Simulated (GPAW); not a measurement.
## Several settings converged on a (001) slab of Hf (cut from a parent of space group no. 194; 2 atoms in the cell)

```xyz
2
Lattice="3.2060 0.0000 0.0000 -1.6030 2.7764 0.0000 0.0000 0.0000 16.5376" Properties=species:S:1:pos:R:3 pbc="T T T"
Hf     1.6030     0.9255     7.0000
Hf     0.0000     1.8510     9.5376
```

Base method: PBE, GPAW PAW datasets PBE (gpaw-data 1.0.1) (plane waves; GPAW).

Base settings: mode = pw; ecut = 600 eV; xc = PBE; kpts = 6 6 1; mesh shift (steps) = 0 0 0; occupations.name = fermi-dirac; occupations.width = 0.1 eV; nbands = -8; convergence.density = 1e-05 e/electron; convergence.energy = 1e-05 eV/electron.

The count of work is k-points × plane waves × bands × iterations; it is no time. 

**The vacuum**

The mesh stays at the base's, so the ladder's end is converged at best in this setting alone.

Only quantities that move along the ladder and can be compared are tabulated.

```tsv
vacuum between outermost atoms (Å)	free energy less the last step's (meV/atom)	largest difference of a force vector from the last step's (eV/Å)	count of work / last
3.0	-875.57	1.813	0.13
4.0	-344.00	1.154	0.22
5.0	-84.58	0.574	0.21
6.0	-5.87	0.181	0.25
7.0	4.35	0.034	0.26
8.0	2.36	0.005	0.32
10.0	0.34	0.001	0.34
14.0	0.01	0.000	0.47
20.0	0.00	0.000	0.67
30.0	0.00	0.000	1.0
```

Smallest vacuum between outermost atoms (Å) that holds the free energy within 0.5 meV/atom of the last step, with all finer ones: 10.0, at 0.34 of the last step's count of work; the step before is off by 2.4 meV/atom.

Smallest vacuum between outermost atoms (Å) that holds the forces within 0.02 eV/Å of the last step, with all finer ones: 8.0, at 0.32 of the last step's count of work; the step before is off by 0.034 eV/Å.

**The k-point mesh**

Only quantities that move along the ladder and can be compared are tabulated.

| kpts | free energy less the last step's (meV/atom) | largest difference of a force vector from the last step's (eV/Å) | count of work / last |
|---|---|---|---|
| 2 2 1 | -575.84 | 2.861 | 0.025 |
| 3 3 1 | 120.79 | 0.041 | 0.035 |
| 4 4 1 | -22.55 | 0.258 | 0.046 |
| 5 5 1 | -29.94 | 0.168 | 0.067 |
| 6 6 1 | 16.33 | 0.054 | 0.080 |
| 7 7 1 | 4.34 | 0.056 | 0.092 |
| 10 10 1 | 1.51 | 0.002 | 0.15 |
| 14 14 1 | 0.26 | 0.003 | 0.30 |
| 19 19 1 | 0.00 | 0.001 | 0.50 |
| 30 30 1 | 0.00 | 0.000 | 1.0 |

Coarsest kpts that holds the free energy within 1 meV/atom of the last step, with all finer ones: 14 14 1, at 0.30 of the last step's count of work; the step before is off by 1.5 meV/atom.

Coarsest kpts that holds the forces within 0.01 eV/Å of the last step, with all finer ones: 10 10 1, at 0.15 of the last step's count of work; the step before is off by 0.056 eV/Å.

**The plane-wave cutoff**

The mesh stays at the base's, so the ladder's end is converged at best in this setting alone.

Only quantities that move along the ladder and can be compared are tabulated.

| ecut | free energy less the last step's (meV/atom) | count of work / last |
|---|---|---|
| 300 eV | 60.13 | 0.13 |
| 360 eV | 9.96 | 0.18 |
| 420 eV | 1.56 | 0.20 |
| 510 eV | 0.20 | 0.28 |
| 600 eV | 0.05 | 0.35 |
| 720 eV | 0.04 | 0.46 |
| 900 eV | 0.01 | 0.65 |
| 1200 eV | 0.00 | 1.0 |

Coarsest ecut that holds the free energy within 0.5 meV/atom of the last step, with all finer ones: 510 eV, at 0.28 of the last step's count of work; the step before is off by 1.6 meV/atom.

On the base run: the starting cell has typed, rounded lattice constants, without a prior relaxation at this level. The slab is cut from that crystal, and its faces are unrelaxed. Its lattice was rescaled by up to half a per cent. In the base run, forces exceed 1 eV/Å.

Left out of this page: 1 run of the series outside the window shown, repeating another row's setting, or not comparable.
